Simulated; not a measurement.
The slab is Si(100) 2x1 dimer surface, one row of 4 dimers, 5 layers, bottom layer H-capped and fixed, every top atom capped by H; cell 7.7 x 15.3 Å; two neighbouring H replaced by SH; about 5 Å thick over the host's atoms, 24 atoms held; the lower dihydride is canted and the layers over it are shifted sideways by a few tenths of an Å, alike in all states. Level of theory: PBE-D3(BJ) (plane waves to 420 eV, PAW). k mesh 2 x 1 x 1. The slab states were run without spin polarisation. A thicker slab, a larger cell or a denser mesh can move such energies by a tenth of an eV or more. Energies are static: no zero-point or thermal part. Each state was relaxed from one prepared geometry.

End state of this step: one S-H group has given its H to a methyl group of TMB, which makes CH4, still at the surface. The B(CH3)2 left behind is bound to that group's S(64) alone, and the other S-H group is intact. Atoms near the product:

| atom | x (Å) | y (Å) | z (Å) |
|---|---|---|---|
| Si(1) | 1.714 | 4.421 | 7.589 |
| Si(3) | 4.105 | 4.457 | 7.601 |
| H(30) | 1.223 | 4.307 | 8.995 |
| H(31) | 4.622 | 4.413 | 9.007 |
| S(62) | 4.651 | 8.549 | 9.680 |
| H(63) | 3.357 | 8.635 | 10.122 |
| S(64) | 1.025 | 8.780 | 9.658 |
| H(65) | 3.093 | 6.072 | 10.831 |
| B(a0) | 0.024 | 7.548 | 10.559 |
| C(a1) | -0.203 | 7.931 | 12.068 |
| H(a2) | 0.157 | 8.925 | 12.362 |
| H(a3) | -1.272 | 7.852 | 12.321 |
| H(a4) | 0.312 | 7.186 | 12.699 |
| C(a5) | -0.535 | 6.216 | 9.972 |
| H(a6) | 0.106 | 5.389 | 10.317 |
| H(a7) | -1.542 | 6.014 | 10.360 |
| H(a8) | -0.570 | 6.161 | 8.876 |
| C(a9) | 3.040 | 5.299 | 11.606 |
| H(a10) | 4.049 | 5.096 | 11.982 |
| H(a11) | 2.407 | 5.647 | 12.430 |
| H(a12) | 2.619 | 4.381 | 11.181 |

Question: What energy does it take to move CH4 into the gas, one a cell, with the surface relaxed behind it, and what are its closest contacts before it leaves?

Answer: 0.18 eV. Its closest contacts to the rest of the cell: H(a12)...H(30) 2.59 Å, H(a11)...H(a4) 2.61 Å, H(65)...H(63) 2.67 Å.

Here TMB is trimethylboron.
